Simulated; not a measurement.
**Band gap of ZrGeO3 (model structure, started from the PbTiO3 type with Ge on the Pb site and Zr on the Ti site, P4mm, No. 99, 5 atoms in the cell) at several levels of theory**

No measured value is used here.

```csv
level (code),value (eV)
LDA,[?]
PBEsol+SOC,1.39 (indirect)
r²SCAN+SOC,1.65 (indirect)
dielectric-dependent PBEsol hybrid,[?]
HSE06+SOC,2.30 (indirect)
PBE0,2.99
```

Task: Some entries are withheld; supply them.

Result: 
- LDA, value (eV): 1.43
- dielectric-dependent PBEsol hybrid, value (eV): 2.38

Computed values are for a static lattice. Spin–orbit coupling is included only where a level's name says +SOC; with heavier elements it mostly lowers gaps and can invert bands.  The dielectric-dependent PBEsol hybrid took an exact-exchange fraction of 0.165 (1/ε∞ as computed). Values are at the PBEsol cell. Cutoffs and k meshes differ between the levels. The program's density-functional and Hartree–Fock values are scalar-relativistic unless marked +SOC, with PAW data made under PBE.

A model structure was made by putting elements into a prototype or built by hand; it is no filed structure, need not be a known phase, and can be a saddle point held by its symmetry.
